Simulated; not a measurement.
Starting structure for the (111) surface of fcc Ag, one row in 2 of the top plane missing (bottom of the slab: a bare face, its two planes held).

```xyz
11
Lattice="2.9334 0.0000 0.0000 -2.9334 5.0808 0.0000 0.0000 0.0000 28.0000" Properties=species:S:1:pos:R:3 pbc="T T T"
Ag    -1.4667     4.2340     8.0123
Ag     0.0000     1.6936     8.0123
Ag     0.0000     3.3872    10.4074
Ag     1.4667     0.8468    10.4074
Ag    -1.4667     2.5404    12.8025
Ag     0.0000     0.0000    12.8025
Ag     0.0000     1.6936    15.1975
Ag    -1.4667     4.2340    15.1975
Ag     1.4667     0.8468    17.5926
Ag     0.0000     3.3872    17.5926
Ag    -1.4667     2.5404    19.9877
```

Calculation: PBE (plane waves to 420 eV, PAW).

Set-up: 11 atoms, 12.0 Å thick at the start with caps and adatoms (thin: gaps and levels are the slab's own); mesh 15x8x1; 0.1 eV smearing; dipole correction on; 4 atoms held, the rest relaxed; no symmetry held; no spin, no spin-orbit, no U. Held atoms (counted from 1): 1, 2, 3, 4.

Task: Which atoms move most when this structure relaxes, how far, and what energy is gained?

Result: the energy falls by 0.038 eV. It is one candidate, not shown to be the stable structure of the face. Moves over a fifth of the largest (Å, atoms counted from 1):

| atom | Δx | Δy | Δz |
|---|---|---|---|
| Ag11 | 0.00 | 0.04 | -0.18 |
| Ag10 | 0.00 | 0.03 | -0.04 |

Path of the relaxation:

| step | E − E_final (eV) | largest force component (eV/Å) |
|---|---|---|
| 1 | 0.038 | 0.438 |
| 2 | 0.000 | 0.040 |
| 3 | 0.000 | 0.031 |
| 4 | 0.000 | 0.002 |
